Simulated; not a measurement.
Some atoms of an NVE trajectory of LiCl (rock salt), cell Li32Cl32, begun in the crystal structure [in the run: it stayed crystalline; mean temperature 664 K (target 660 K); density 1.78 g/cm³, volume +17 % from the start crystal's]; time step 1.5 fs, velocity Verlet. The numbers are results of PBE (plane waves, PAW), not measurements. On the run's last frame a denser k-mesh moved the forces by 0.003 eV/Å rms, the static pressure by -0.07 GPa and the free energy by -2 meV/atom, which is about how far such values are converged.

```json
[
 {"atom": "Li2", "mass (u)": "6.940", "x y z (Å)": "0.53030 2.98275 3.35094", "v (Å/fs)": "-0.012603 -0.000610 -0.010192", "F (eV/Å)": "0.2839 -0.3434 0.3027"},
 {"atom": "Li4", "mass (u)": "6.940", "x y z (Å)": "3.11758 2.98632 0.69995", "v (Å/fs)": "-0.008281 -0.004183 -0.003722", "F (eV/Å)": "0.1794 0.1442 -0.3406"},
 {"atom": "Li10", "mass (u)": "6.940", "x y z (Å)": "0.82137 2.44090 9.01158", "v (Å/fs)": "-0.001483 -0.020723 -0.002197", "F (eV/Å)": "0.0672 0.0334 -0.2579"},
 {"atom": "Cl15", "mass (u)": "35.450", "x y z (Å)": "0.61708 -0.19208 9.07606", "v (Å/fs)": "-0.001723 0.004561 0.006275", "F (eV/Å)": "0.0709 0.4476 -0.2756"},
 {"atom": "Li17", "mass (u)": "6.940", "x y z (Å)": "0.68335 5.45317 0.88264", "v (Å/fs)": "0.016695 0.006310 -0.011178", "F (eV/Å)": "0.5030 -0.1433 -0.2373"},
 {"atom": "Cl53", "mass (u)": "35.450", "x y z (Å)": "8.78283 5.53950 0.77868", "v (Å/fs)": "-0.007244 0.002110 0.001629", "F (eV/Å)": "0.1365 -0.4256 -0.1961"},
 {"atom": "Li58", "mass (u)": "6.940", "x y z (Å)": "6.25272 8.23935 8.95728", "v (Å/fs)": "-0.000523 -0.020919 -0.008080", "F (eV/Å)": "0.0389 -0.1554 0.0179"},
 {"atom": "Li60", "mass (u)": "6.940", "x y z (Å)": "8.93139 7.87386 5.89596", "v (Å/fs)": "0.005098 -0.005795 -0.005104", "F (eV/Å)": "0.0054 0.4390 0.1090"}
]
```

Task: Give their positions one step later.

Result: x' = x + vΔt + FΔt²/(2m), with 1 eV/(Å·u) = 0.0096485 Å/fs².
| atom | x' y' z' (Å) |
|---|---|
| Li2 | 0.51184 2.98129 3.33612 |
| Li4 | 3.10544 2.98027 0.69383 |
| Li10 | 0.81925 2.40987 9.00788 |
| Cl15 | 0.61452 -0.18510 9.08539 |
| Li17 | 0.70918 5.46242 0.86551 |
| Cl53 | 8.77201 5.54254 0.78106 |
| Li58 | 6.25199 8.20773 8.94519 |
| Li60 | 8.93904 7.86585 5.88847 |
